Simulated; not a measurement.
An input for (MgS)6/(ZnS)6 zinc blende (001) superlattice on MgS (MgS held in this type, which need not be the stable form):

Input:
```yaml
crystal:
  lattice:
    - [4.029216535, 0.0, 0.0]
    - [0.0, 4.029216535, 0.0]
    - [0.0, 0.0, 32.498591846]
  atoms:
    - { symbol: Mg, position: [0.0, 0.0, -0.002650699] }
    - { symbol: S, position: [0.5, 0.0, 0.041138257] }
    - { symbol: Mg, position: [0.5, 0.5, 0.084956402] }
    - { symbol: S, position: [0.0, 0.5, 0.128773548] }
    - { symbol: Mg, position: [0.0, 0.0, 0.172587565] }
    - { symbol: S, position: [0.5, 0.0, 0.216400917] }
    - { symbol: Mg, position: [0.5, 0.5, 0.260214268] }
    - { symbol: S, position: [0.0, 0.5, 0.304028285] }
    - { symbol: Mg, position: [0.0, 0.0, 0.347845432] }
    - { symbol: S, position: [0.5, 0.0, 0.391663576] }
    - { symbol: Mg, position: [0.5, 0.5, 0.435452532] }
    - { symbol: S, position: [0.0, 0.5, 0.479077487] }
    - { symbol: Zn, position: [0.0, 0.0, 0.518697689] }
    - { symbol: S, position: [0.5, 0.0, 0.558299412] }
    - { symbol: Zn, position: [0.5, 0.5, 0.597805028] }
    - { symbol: S, position: [0.0, 0.5, 0.637343876] }
    - { symbol: Zn, position: [0.0, 0.0, 0.67687288] }
    - { symbol: S, position: [0.5, 0.0, 0.716400917] }
    - { symbol: Zn, position: [0.5, 0.5, 0.755928954] }
    - { symbol: S, position: [0.0, 0.5, 0.795457957] }
    - { symbol: Zn, position: [0.0, 0.0, 0.834996805] }
    - { symbol: S, position: [0.5, 0.0, 0.874502422] }
    - { symbol: Zn, position: [0.5, 0.5, 0.914104145] }
    - { symbol: S, position: [0.0, 0.5, 0.953724346] }
basis:
  ecutwfc: 420
  ecutrho_ratio: 4
  xc_grid: 2
kpoints:
  mp_grid: { grid: [6, 6, 1] }
hamiltonian:
  xc: pbe
  dispersion: none
  pseudopotentials: { kind: paw }
scf:
  n_extra_bands: 17
  occupations: { method: fermi_dirac, width: 0.01 }
output:
  forces: true
  stress: true
  eigenstates:
    kpoints:
      - [0, 0, 0]
      - [0, 0, 0.5]
      - [0.5, 0.5, 0]
      - [0.5, 0, 0]
      - [0, 0.5, 0]
    e_range: [-4.0, 6.0]
    localisation: true
relax:
  f_tol: 0.02
  max_steps: 60
  cell: { fix: [a, b, angles], stress_tol: 0.08 }
```

These are PBE (plane waves to 420 eV, PAW) values and carry that method's errors. No spin–orbit coupling. Its k-point mesh 6×6×1, Fermi–Dirac width 0.01 eV.

Question: Write the closing report of this run, without the band table and long remarks, to eight decimals at most.

Answer: 
```
SCF converged after 5 iterations
Free energy (F): -42308.438286 eV
Harris-Foulkes:  -42308.438286 eV  (|F-HF|=8.73e-11)
Internal energy: -42308.438286 eV  (E = F + TS)
E sigma→0 (E₀):  -42308.438286 eV
Fermi energy:    5.401590 eV
--- Per-component energies (eV) ---
  E_band       = -2274.870177
  E_kinetic    = 2523.454863
  E_local      = -27650.923753  (includes V_loc(G=0)·N_el)
  E_nonlocal   = 4601.229333
  E_hartree    = 11228.644104
  E_xc         = -2162.813566
  E_vxc        = -1585.661900  (∫ρ·V_xc dr)
  E_paw        = -19932.334045  (= ΣΔE_a)
  E_vpaw       = -2620.254656  (= ΣTr[D̂ρ^β])
  E_aug_tail   = -0.002188  (compensation charges beyond the density's cutoff)
  E_ewald      = -10915.693032
  E_smearing   = 0.000000  (= −TS)
  E_closure    = 0.000000  (closes the sum)
  Σ components = -42308.438286   (vs F -42308.438286, Δ=0.00e0)
--- Forces (eV/Å), atoms counted from 1 ---
  atom   1  Mg     0.00000000     0.00000000     0.00026310
  atom   2  S      0.00000000     0.00000000    -0.00070562
  atom   3  Mg     0.00000000     0.00000000     0.00008933
  atom   4  S      0.00000000     0.00000000    -0.00036174
  atom   5  Mg    0.00000000     0.00000000    -0.00008117
  atom   6  S     0.00000000     0.00000000     0.00000000
  atom   7  Mg    0.00000000     0.00000000     0.00008117
  atom   8  S      0.00000000     0.00000000     0.00036174
  atom   9  Mg     0.00000000     0.00000000    -0.00008933
  atom  10  S     0.00000000     0.00000000     0.00070562
  atom  11  Mg    0.00000000     0.00000000    -0.00026310
  atom  12  S      0.00000000     0.00000000     0.00114013
  atom  13  Zn     0.00000000     0.00000000    -0.00034647
  atom  14  S      0.00000000     0.00000000    -0.00064187
  atom  15  Zn    0.00000000     0.00000000    -0.00045969
  atom  16  S      0.00000000     0.00000000    -0.00078929
  atom  17  Zn     0.00000000     0.00000000    -0.00014952
  atom  18  S      0.00000000     0.00000000     0.00000000
  atom  19  Zn    0.00000000     0.00000000     0.00014952
  atom  20  S     0.00000000     0.00000000     0.00078929
  atom  21  Zn     0.00000000     0.00000000     0.00045969
  atom  22  S      0.00000000     0.00000000     0.00064187
  atom  23  Zn     0.00000000     0.00000000     0.00034647
  atom  24  S      0.00000000     0.00000000    -0.00114013
  max |Σ_I F_I| component: 1.90e-26 eV/Å
--- Stress (GPa, compression-positive) ---
       -1.674257       0.000000       0.000000
        0.000000      -1.674257       0.000000
        0.000000       0.000000       0.003605
  P = ⅓ Tr σ = -1.1150 GPa (-11.150 kbar)
--- Relaxed structure (1 steps of the walk, 1 accepted, 1 SCFs on fresh bases) ---
  F+E_penalty+E_count = -42308.43828555 eV   max|allowed force component| = 1.140e-3 eV/Å   (the final SCF, on the basis selected at the relaxed cell)
  cell:  # Å, volume = 527.6012 Å³
    - [4.02921653, 0.0, 0.0]
    - [0.0, 4.02921653, 0.0]
    - [0.0, 0.0, 32.49859185]
  atoms:
    - { symbol: Mg, position: [0.0, 0.0, -0.00265070] }
    - { symbol: S, position: [0.50000000, 0.0, 0.04113826] }
    - { symbol: Mg, position: [0.50000000, 0.50000000, 0.08495640] }
    - { symbol: S, position: [0.0, 0.50000000, 0.12877355] }
    - { symbol: Mg, position: [0.0, 0.0, 0.17258757] }
    - { symbol: S, position: [0.50000000, 0.0, 0.21640092] }
    - { symbol: Mg, position: [0.50000000, 0.50000000, 0.26021427] }
    - { symbol: S, position: [0.0, 0.50000000, 0.30402829] }
    - { symbol: Mg, position: [0.0, 0.0, 0.34784543] }
    - { symbol: S, position: [0.50000000, 0.0, 0.39166358] }
    - { symbol: Mg, position: [0.50000000, 0.50000000, 0.43545253] }
    - { symbol: S, position: [0.0, 0.50000000, 0.47907749] }
    - { symbol: Zn, position: [0.0, 0.0, 0.51869769] }
    - { symbol: S, position: [0.50000000, 0.0, 0.55829941] }
    - { symbol: Zn, position: [0.50000000, 0.50000000, 0.59780503] }
    - { symbol: S, position: [0.0, 0.50000000, 0.63734388] }
    - { symbol: Zn, position: [0.0, 0.0, 0.67687288] }
    - { symbol: S, position: [0.50000000, 0.0, 0.71640092] }
    - { symbol: Zn, position: [0.50000000, 0.50000000, 0.75592895] }
    - { symbol: S, position: [0.0, 0.50000000, 0.79545796] }
    - { symbol: Zn, position: [0.0, 0.0, 0.83499681] }
    - { symbol: S, position: [0.50000000, 0.0, 0.87450242] }
    - { symbol: Zn, position: [0.50000000, 0.50000000, 0.91410414] }
    - { symbol: S, position: [0.0, 0.50000000, 0.95372435] }
```

Cost: very roughly 2.6 core-minutes.
